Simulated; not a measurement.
## VN, response to strain and stress

Take VN in the rock salt structure (space group Fm-3m, No. 225; a = 4.1182 Å; relaxed with 0.1 eV smearing) as the base. Axes: x, y, z lie along the cube axes.

Strains are applied to the cell and any free atomic positions relax; under stress the whole cell relaxes.

Method: PBE (PAW, no spin-orbit coupling), earlier PAW set.

Candidates:
(a) uniaxial stress, 8 GPa tension along z
(b) strain tensor (xx, yy, zz, yz, xz, xy) = (+1.33, +0.41, −0.62, −0.71, +1.35, +0.25) %
(c) tensor shear ε_xy = −1.48 %
(d) isotropic strain −1.30 %
(e) uniaxial strain ε_zz = −0.15 %

Notes on the quantities. energy relative to the base: free energy F.

### Question
Order them by energy relative to the base, highest first.

### Answer
(d) isotropic strain −1.30 % (+14 meV/atom), (b) strain tensor (xx, yy, zz, yz, xz, xy) = (+1.33, +0.41, −0.62, −0.71, +1.35, +0.25) % (+6.4 meV/atom), (a) uniaxial stress, 8 GPa tension along z (+3.7 meV/atom), (c) tensor shear ε_xy = −1.48 % (+3.0 meV/atom), (e) uniaxial strain ε_zz = −0.15 % (0.0 meV/atom)

Stability under load was not tested beyond the relaxation. Seeded moments were not kept for the base. The final runs are not spin-polarised.
